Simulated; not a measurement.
wurtzite GaN: the defect Na interstitial

Level of theory: PBE, PAW (plane waves to 420 eV). The supercell holds 96 host sites (3×2×2 repeats of a cell of 8 atoms), with a 2×2×2 shifted k-point sampling for the final energies. Site at the start: void with 3N nearest. Energies of charged states are corrected for periodic images (point charge plus alignment at distant sites). Dielectric constants: PBE linear response of the host. Host gap at this level: 1.71 eV. Finite-size and sampling errors can reach tenths of an eV here. Levels are measured in PBE's own, too narrow, gap. Spin–orbit coupling is left out. Each state is the lowest found from its start.

Formation energies E_f are given with the Fermi level at the valence-band maximum. Chemical conditions: Ga-rich (Δμ(Na) = -0.72 eV, bounded by NaGa4 (I4/mmm); only phases computed here count, gases as isolated molecules at 0 K). Reference phases: Na: bcc Na.

The name describes the start; the neighbours show where the atoms ended.

Charges with a result: +1, 0. Others weren't obtained, and one of them could lie lower, also by skipping a charge.

| charge | moment (μB) | largest move off a lattice site (Å) | neighbours of the last Na atom of the defect at the end (Å) | image correction with alignment (eV) | E_f, Ga-rich (eV) |
|---|---|---|---|---|---|
| +1 | not spin-polarised | 0.22 | N 2.15, N 2.15, N 2.15, Ga 2.30, Ga 2.31, Ga 2.31 | 0.29 | 2.69 |
| 0* | quenched | 0.23 | N 2.15, N 2.15, N 2.15 | – | – |

* At this level the carrier isn't localised at the defect: at charge 0 electrons occupy the conduction band. Such a state is shallow or no state of the defect, and this cell gives it no level.

Starting moments that weren't kept: charge 0 began with 1 μB and ended with 0.0.

Flagged in the runs: a host whose relaxation on this sampling wasn't shown to rest, a strain field that reaches the edge of the cell.
